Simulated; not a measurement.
Base system: HgS in the zinc blende structure (space group F-43m, No. 216; a = 5.9916 Å). Axes: x, y, z lie along the cube axes.

Calculations: plane-wave PAW DFT at the PBE level (unnamed code 420 eV), no SOC.

Before the change:

| Quantity | Value |
|---|---|
| Pressure | 0.0 GPa |
| Volume per atom | 26.89 Å³ |
| Band gap | zero |

Now apply this change: compressive biaxial strain of 1.67 % in the plane normal to [111], as in epitaxy on a mismatched substrate; the out-of-plane cell vector and the atoms relax.

Predict the new energy relative to the base.

The energy increases by 4.1 meV/atom.

How does this affect the pressure?

The pressure (mean of the normal stresses, compression positive) goes from zero to 1.0 GPa.

Estimate the effect on the volume per atom.

The volume per atom drops by 0.52 Å³ to 26.37 Å³.

How does this affect the band gap?

The band gap is still zero.

The mesh was chosen for an insulator and is coarse for the gapless case. With Hg present, leaving out spin-orbit coupling can change the band edges. Stability against distortions was not tested. All final runs are without spin polarisation. A zero or small gap of HgS can be the functional's error rather than a property of the material.
